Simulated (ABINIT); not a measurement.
**Short convergence ladders for Fe (Im-3m, 1 atom in the cell)**

```
CELL_PARAMETERS angstrom
     -1.43070     1.43070     1.43070
      1.43070    -1.43070     1.43070
      1.43070     1.43070    -1.43070
ATOMIC_POSITIONS crystal
  Fe 0.00000 0.00000 0.00000
```
Moments meant for the start (each program seeds them in its own way; μB, in the order of the atoms Fe): 2.5.

Base method: PBE, PAW (JTH v2.0 PBE PAW) (plane waves; ABINIT).

Base settings: pseudos = [Fe.GGA_PBE-JTH.xml]; ecut = 30 Ha; pawecutdg = 60 Ha; pawxcdev = 0; ixc = 11; nsppol = 2; occopt = 7; tsmear = 0.1 eV; ngkpt = 7 7 7; nshiftk = 1.

The count of work is k-points × plane waves × bands × iterations; it is no time. 

**Shifted k-point meshes**

In this ladder: shiftk = 0.5 0.5 0.5.

Only quantities that move along the ladder and can be compared are tabulated.

All runs are ferromagnetic, and the net moment itself moves with the mesh, most of all at 3 3 3, so the steps in free energy and pressure include the change in moment.

```csv
ngkpt,free energy less the last step's (meV/atom),pressure (GPa),net moment (μB/atom),count of work / last
3 3 3,-248.04,-25.90,1.333,0.012
5 5 5,-77.52,-8.27,2.210,0.033
7 7 7,18.05,-8.40,2.126,0.073
9 9 9,1.63,-6.21,2.249,0.13
11 11 11,1.78,-8.08,2.159,0.22
14 14 14,0.23,-6.49,2.236,0.33
21 21 21,0.00,-7.07,2.211,1.0
```

Coarsest ngkpt that holds the net moment within 0.02 μB/atom: not settled: the last two steps still differ by 0.025 μB/atom, over half the tolerance, so the ladder does not show it.

**The k-point mesh at a smearing width of 0.3 eV**

In this ladder: tsmear = 0.3 eV.

Only quantities that move along the ladder and can be compared are tabulated.

| ngkpt | free energy less the last step's (meV/atom) | pressure (GPa) | net moment (μB/atom) | count of work / last |
|---|---|---|---|---|
| 6 6 6 | -22.94 | -7.05 | 2.235 | 0.063 |
| 8 8 8 | 9.22 | -5.86 | 2.238 | 0.11 |
| 18 18 18 | -0.18 | -6.71 | 2.212 | 0.73 |
| 21 21 21 | 0.00 | -6.64 | 2.215 | 1.0 |

Coarsest ngkpt that holds the free energy within 1 meV/atom of the last step, with all finer ones: 18 18 18; the step before is off by 9.2 meV/atom.

Coarsest ngkpt that holds the pressure within 0.5 GPa of the last step, with all finer ones: 18 18 18; the step before is off by 0.78 GPa.

Coarsest ngkpt that holds the net moment within 0.01 μB/atom of the last step, with all finer ones: 18 18 18; the step before is off by 0.023 μB/atom.

**The SCF threshold**

In this ladder: tolvrs = default.

The mesh stays at the base's, so the ladder's end is converged at best in this setting alone. The tightest threshold is about the rounding noise of the total energy in double precision, so the last step's count of work is no measure of what useful convergence costs.

Only quantities that move along the ladder and can be compared are tabulated.

```tsv
toldfe	free energy less the last step's (meV/atom)	pressure (GPa)	net moment (μB/atom)	count of work / last
0.0037 Ha	3.88	-89.84	2.271	0.12
3.7e-05 Ha	-0.08	1.67	2.300	0.18
3.7e-07 Ha	0.00	-5.71	2.303	0.25
3.7e-09 Ha	0.00	-5.79	2.303	0.31
3.7e-12 Ha	0.00	-5.79	2.303	0.33
3.7e-14 Ha	0.00	-5.79	2.303	1.0
```

Coarsest toldfe that holds the free energy within 2 meV/atom of the last step, with all finer ones: 3.7e-05 Ha, at 0.18 of the last step's count of work; the step before is off by 3.9 meV/atom.

Coarsest toldfe that holds the pressure within 0.5 GPa of the last step, with all finer ones: 3.7e-07 Ha, at 0.25 of the last step's count of work; the step before is off by 7.5 GPa.

Coarsest toldfe that holds the net moment within 0.01 μB/atom of the last step, with all finer ones: 3.7e-05 Ha, at 0.18 of the last step's count of work; the step before is off by 0.032 μB/atom.

On the base run: the starting cell has typed, rounded lattice constants, without a prior relaxation at this level. Its lattice was rescaled by up to half a per cent. With one magnetic atom in the cell only a parallel order is possible. In the base run, with a pressure of about -6 GPa the cell is away from its equilibrium volume at this level. Without a gap this mesh is coarse (it stands for a supercell whose shortest vector is 17 Å).
